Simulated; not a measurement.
Defect: interstitial F in spinel MgAl2O4, charge state -1. Calculation: PBE, PAW (plane waves to 420 eV).

56-site cell at the relaxed PBE lattice, the Γ point alone, smearing 0.01 eV, spin-restricted, no finite-size correction. Static, classical nuclei. The charge state is imposed; whether it is stable for some Fermi level was not computed. Sites that were not tried may lie lower.

Barriers: single points on a 2×2×2 k-point mesh shifted by half a step at the bands' geometries.

Relaxed starting cell (atoms counted from 1):

```
CELL_PARAMETERS angstrom
      8.16889     0.00000     0.00000
      0.00000     8.16889     0.00000
      0.00000     0.00000     8.16889
ATOMIC_POSITIONS crystal
  Mg 0.99924 0.99856 0.49949
  Mg 0.24976 0.74978 0.25073
  Al 0.37484 0.12521 0.37722
  Al 0.62543 0.87525 0.37621
  Al 0.87585 0.87523 0.12571
  Al 0.12588 0.12516 0.12605
  O  0.11028 0.88458 0.11274
  O  0.36647 0.14075 0.13948
  O  0.61259 0.10961 0.38554
  O  0.14145 0.36580 0.13944
  O  0.38743 0.88901 0.38999
  O  0.36206 0.36139 0.36456
  O  0.88525 0.10961 0.11276
  O  0.13816 0.13760 0.34612
  Mg 0.00191 0.50067 0.00165
  Mg 0.25255 0.25177 0.75276
  Al 0.37580 0.62561 0.87613
  Al 0.62631 0.37516 0.87615
  Al 0.87688 0.37425 0.62618
  Al 0.12588 0.62511 0.62613
  O  0.11337 0.40497 0.61375
  O  0.36648 0.63851 0.64172
  O  0.61306 0.61247 0.89106
  O  0.13817 0.84519 0.63858
  O  0.39085 0.39016 0.89113
  O  0.36209 0.86357 0.86238
  O  0.88524 0.61183 0.61056
  O  0.14145 0.63848 0.86677
  Mg 0.50134 0.00125 0.00155
  Mg 0.75040 0.74968 0.75012
  Al 0.87688 0.12521 0.87519
  Al 0.12579 0.87612 0.87509
  Al 0.37487 0.87623 0.62619
  Al 0.62607 0.12519 0.62614
  O  0.61261 0.88457 0.61058
  O  0.84623 0.13766 0.63861
  O  0.11337 0.11277 0.90590
  O  0.63932 0.36581 0.64173
  O  0.88956 0.88889 0.88780
  O  0.86421 0.36150 0.86247
  O  0.40602 0.11284 0.61382
  O  0.63932 0.14076 0.86676
  Mg 0.50134 0.50057 0.50222
  Mg 0.75040 0.24915 0.25064
  Al 0.87586 0.62476 0.37619
  Al 0.12578 0.37413 0.37709
  Al 0.37579 0.37515 0.12658
  Al 0.62579 0.62521 0.12619
  O  0.61305 0.39009 0.11345
  O  0.86093 0.63795 0.13892
  O  0.11028 0.61179 0.38554
  O  0.63855 0.86033 0.13892
  O  0.88956 0.38685 0.38985
  O  0.86088 0.86021 0.36116
  O  0.39068 0.61246 0.11344
  O  0.63854 0.63797 0.36130
  F  0.12639 0.12496 0.62585
```
Cell charge -1.

End state 1 differs by these moves (Å; atoms that move under 0.08 Å are left out):

| atom | element | Δx | Δy | Δz |
|---|---|---|---|---|
| 3 | Al | 0.08 | 0.06 | 0.00 |
| 5 | Al | -0.02 | 0.02 | 0.08 |
| 9 | O | 0.08 | -0.01 | -0.02 |
| 13 | O | 0.05 | 0.04 | 0.08 |
| 14 | O | 0.04 | 0.02 | 0.10 |
| 16 | Mg | 0.00 | -0.13 | -0.05 |
| 20 | Al | -0.12 | -0.06 | 0.04 |
| 21 | O | 0.01 | -0.16 | -0.01 |
| 22 | O | -0.14 | 0.14 | -0.05 |
| 24 | O | -0.89 | -0.24 | 0.27 |
| 26 | O | -0.08 | 0.04 | -0.04 |
| 27 | O | -0.12 | -0.22 | -0.06 |
| 28 | O | 0.01 | -0.07 | 0.06 |
| 30 | Mg | 0.22 | 0.04 | -0.05 |
| 31 | Al | -0.02 | 0.02 | 0.10 |
| 32 | Al | -0.14 | -0.05 | 0.02 |
| 33 | Al | 0.12 | 0.13 | 0.02 |
| 34 | Al | 0.12 | 0.03 | -0.02 |
| 36 | O | 0.17 | 0.00 | 0.04 |
| 39 | O | -0.14 | 0.05 | 0.21 |
| 41 | O | 0.17 | 0.21 | -0.05 |
| 53 | O | 0.03 | -0.05 | -0.06 |
| 57 | F | 0.58 | -0.87 | 0.02 |

What forward and backward barriers to end state 1 does PBE, PAW give?

forward 0.47 eV, backward 0.060 eV; at the saddle point atom 57 has neighbours Al at 2.10; Mg at 1.87, Mg at 1.90; O at 2.11, O at 2.15, 2 O at 2.37 Å. The saddle point's order was not checked.
